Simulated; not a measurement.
Base system: HgTe in the zinc blende structure (space group F-43m, No. 216; a = 6.573 Å).

All numbers come from r2SCAN/PAW, no spin-orbit coupling.

One change was made to it. Results:

The shortest interatomic distance falls by 1.320 bohr (5.378 bohr → 4.059 bohr); the space group is still F-43m (No. 216).

Question: Which change produced these results?
A) Te → H
B) Hg → Au
C) Hg → Pd

Answer: A, Te → H. For comparison, the shortest interatomic distance in the other runs: Hg → Au gives 5.081 bohr; Hg → Pd gives 4.907 bohr.

Swap products start from the parent's structure and symmetry; they can be hypothetical, and stability was not tested. Run without spin polarisation: HgH (odd electron count), AuTe (odd electron count) and PdTe.
